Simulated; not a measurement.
InGaP₂ (R3m, No. 160; start mp-1223642), treated with HSE06 form with 10 % exact exchange (plane waves, PAW).

Numerical settings: plane-wave cutoff 460 eV, 8×8×8 k mesh, Fermi–Dirac smearing 0.01 eV, scalar-relativistic PAW data made under PBE.

Cell (relaxed with PBEsol):

Space group R3m, hexagonal axes (No. 160); a = b = 3.999 Å, c = 19.684 Å, α = β = 90.00°, γ = 120.00°

```tsv
atom	site	symmetry	x	y	z
In	3a	3m	0.0000	0.0000	0.5007
Ga	3a	3m	0.0000	0.0000	0.0001
P	3a	3m	0.0000	0.0000	0.1194
P	3a	3m	0.0000	0.0000	0.6299
```
(The calculation used a cell of 4 atoms; values per cell refer to that cell.)

Problem. Predict the band gap.

Solution. 
band gap: 1.04 eV (on the SCF k mesh)

Note: cell and atoms aren't relaxed at this level (pressure 2.1 GPa).

Spin–orbit coupling is not included.

Computing time: around 8 core-minutes (rough).

A start named mp-… is a Materials Project structure, which can be a computed phase never made.
